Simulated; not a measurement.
# One H on a slab of composition TiO2 (36 atoms a cell, 9.1 Å from the lowest to the highest atom), built from the crystal TiO2 of space group 136, at the in-plane lattice given, started with H 1.0 Å from O

The numbers are results of PBE (plane waves to 420 eV, PAW), not measurements.

Slab: 37 atoms; k 4x3x1, smearing 0.05 eV, dipole-corrected; 12 atoms held, the rest relaxed; no symmetry held; spin-polarised (start moments in μB, atoms counted from 1: Ti31 1), no spin-orbit, no U, no dispersion correction.

End structure:

```
CELL_PARAMETERS angstrom
      5.91842     0.00000     0.00000
      0.00000     6.50516     0.00000
      0.00000     0.00000    27.50000
ATOMIC_POSITIONS crystal
  Ti 0.00000 0.00000 0.33720
  Ti 0.25000 0.50000 0.33720
  O  0.25000 0.00000 0.29091
  O  0.25000 0.00000 0.38349
  O  0.00000 0.69568 0.33720
  O  0.00000 0.30432 0.33720
  Ti 0.00065 0.49999 0.45304
  Ti 0.25059 0.00017 0.45440
  O  0.25077 0.49960 0.40639
  O  0.25096 0.49996 0.50323
  O  0.99840 0.19861 0.45617
  O  0.99935 0.80119 0.45594
  Ti 0.00640 0.99902 0.57347
  Ti 0.25341 0.49665 0.56885
  O  0.24278 0.00006 0.53008
  O  0.25188 0.00301 0.62568
  O  0.00513 0.68658 0.58250
  O  0.00280 0.31012 0.58141
  Ti 0.50000 0.00000 0.33720
  Ti 0.75000 0.50000 0.33720
  O  0.75000 0.00000 0.29091
  O  0.75000 0.00000 0.38349
  O  0.50000 0.69568 0.33720
  O  0.50000 0.30432 0.33720
  Ti 0.50094 0.50001 0.45317
  Ti 0.74989 0.99958 0.45223
  O  0.74998 0.49989 0.40635
  O  0.75076 0.50122 0.50347
  O  0.50099 0.19811 0.45661
  O  0.50006 0.80165 0.45636
  Ti 0.53054 0.99861 0.58366
  Ti 0.75329 0.50065 0.56918
  O  0.75263 0.99619 0.53109
  O  0.75700 0.99747 0.62366
  O  0.50237 0.68626 0.58301
  O  0.50431 0.30991 0.58187
  H  0.23326 0.94562 0.65785
```

The adsorption energy against ½ H2(g) is -0.74 eV. The work function of the top face comes out as 4.03 eV. The shift of the top vacuum level against the bottom one, from its place on the clean slab, comes out as -1.39 eV and the energy released by relaxation is 1.75 eV. The height of the binding atom over the top host atoms comes out as 0.912 Å and the magnetic moment of the cell is 0.85 μB. The nearest host atoms of the binding atom is O at 0.97 Å, Ti at 2.70 Å, Ti at 2.72 Å, the host atoms bonded to the adsorbate at the end is O and the largest move of a host atom from the clean slab is 0.29 Å. The cost comes out as about 90 core-minutes (a rough figure).

A negative adsorption energy means binding.
